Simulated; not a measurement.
A structure of wurtzite GaN, (0001) cell, strained to SiC (held in plane at the lattice of SiC) off equilibrium:

```yaml
crystal:
  lattice:
    - [3.09191, 0.00000, 0.00000]
    - [-1.54595, 2.67767, 0.00000]
    - [0.00000, 0.00000, 5.39270]
  atoms:
    - { symbol: Ga, position: [0.33333, 0.66667, 0.00000] }
    - { symbol: N, position: [0.33333, 0.66667, 0.37600] }
    - { symbol: Ga, position: [0.66667, 0.33333, 0.50000] }
    - { symbol: N, position: [0.66667, 0.33333, 0.87600] }
```

Method: PBE (plane waves to 420 eV, PAW). No spin–orbit coupling. Its k-point mesh 12×12×6, Fermi–Dirac width 0.01 eV.

What forces act on the atoms (eV/Å, in the order given), and what is the pressure?


| atom | Fx | Fy | Fz |
|---|---|---|---|
| Ga1 | 0.000 | 0.000 | 0.591 |
| N2 | 0.000 | 0.000 | -0.591 |
| Ga3 | 0.000 | 0.000 | 0.591 |
| N4 | 0.000 | 0.000 | -0.591 |

Pressure: 11.36 GPa.
